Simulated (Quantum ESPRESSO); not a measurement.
Band structure of LiTaO3 (R3c, 10 atoms in the cell).

```xyz
10
Lattice="2.5508 1.4727 4.5764 -2.5508 1.4727 4.5764 0.0000 -2.9454 4.5764" Properties=species:S:1:pos:R:3 pbc="T T T"
Li     0.0000     0.0000     9.8409
Li     0.0000     0.0000     2.9762
Ta     0.0000     0.0000     0.0075
Ta     0.0000     0.0000     6.8721
O      0.9944     1.3176     5.9241
O     -1.6383     0.2024     5.9241
O      0.6439    -1.5200     5.9241
O     -0.6439     1.4254     8.2123
O      1.5564    -0.1551     8.2123
O     -0.9125    -1.2703     8.2123
```

Level of theory: PBE, GBRV 1.5 ultrasoft (PBE) pseudopotentials (plane waves; Quantum ESPRESSO 7.5).

Settings: ecutwfc = 40 Ry; ecutrho = 320 Ry; occupations = fixed; potentials = {Li: li_pbe_v1.4.uspp.F.UPF, Ta: ta_pbe_v1.uspp.F.UPF, O: o_pbe_v1.2.uspp.F.UPF}; K_POINTS = automatic 5 5 5 0 0 0; nbnd = 40; conv_thr = 1e-11 Ry; mixing_beta = 0.3.

The starting cell comes from a database of computed structures (which also holds hypothetical and non-ambient phases and stackings), without a prior relaxation at this level. Its lattice was rescaled by a random factor within 2.5 % of one. Spin-orbit coupling is off.

Q: Predict the gap along the standard path and the places of the band edges.

A: The gap along the path is 3.99 eV, from a point between Z and Γ to Γ; the smallest direct gap on it is 4.01 eV. Another conduction valley lies within 0.1 eV, so the order of the valleys is not sure.

Levels in eV from the top of the valence band on the SCF mesh, bands 31 to 38:
```json
[
 {"point": "Γ", "31": "-0.50", "32": "-0.36", "33": "-0.02", "34": "-0.02", "35": "3.99", "36": "3.99", "37": "4.34", "38": "6.03"},
 {"point": "L", "31": "-0.34", "32": "-0.34", "33": "-0.24", "34": "-0.24", "35": "4.76", "36": "4.76", "37": "5.46", "38": "5.46"},
 {"point": "Z", "31": "-0.29", "32": "-0.29", "33": "-0.29", "34": "-0.29", "35": "5.38", "36": "5.38", "37": "5.66", "38": "5.66"},
 {"point": "F", "31": "-0.84", "32": "-0.57", "33": "-0.42", "34": "-0.27", "35": "4.05", "36": "4.64", "37": "5.26", "38": "5.37"},
 {"point": "P1", "31": "-0.79", "32": "-0.76", "33": "-0.50", "34": "-0.16", "35": "4.46", "36": "4.70", "37": "5.33", "38": "5.50"},
 {"point": "P", "31": "-0.79", "32": "-0.76", "33": "-0.50", "34": "-0.16", "35": "4.46", "36": "4.70", "37": "5.33", "38": "5.50"}
]
```
